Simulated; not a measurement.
# Effect of pressure −2 GPa on CuNi3N

Consider CuNi3N in the anti-perovskite structure (space group Pm-3m, No. 221; a = 3.684 Å; non-magnetic; a cell from a computed database, its experimental status unchecked).

It is then changed as follows: hydrostatic tension (pressure −2 GPa).

Method: DFT with PBEsol, PAW potentials and a 420 eV plane-wave cutoff, without spin-orbit coupling. Γ-centred 13×13×13 mesh, Fermi–Dirac width 0.05 eV.

```json
[
 {"quantity": "volume per atom", "base": "10.00 Å³", "changed": "10.09 Å³", "shift": "+0.09 Å³"},
 {"quantity": "shortest interatomic distance", "base": "1.842 Å", "changed": "1.848 Å", "shift": "+0.0054 Å"},
 {"quantity": "enthalpy H = E + PV relative to the base's energy", "base": "–", "changed": "-0.13 eV/atom", "shift": "–"},
 {"quantity": "band gap", "base": "zero", "changed": "zero", "shift": "–"}
]
```

Final structure:

```
CELL_PARAMETERS angstrom
      3.69514     0.00000     0.00000
      0.00000     3.69514     0.00000
      0.00000     0.00000     3.69514
ATOMIC_POSITIONS crystal
  Cu 0.00000 0.00000 0.00000
  Ni 0.00000 0.50000 0.50000
  Ni 0.50000 0.00000 0.50000
  Ni 0.50000 0.50000 0.00000
  N  0.50000 0.50000 0.50000
```

Load acts through the strain it causes; cell and atoms are relaxed under it. Stability against distortions was not tested. Starting moments died away, wholly or in part, for the base; another magnetic solution may exist. The final runs are not spin-polarised.
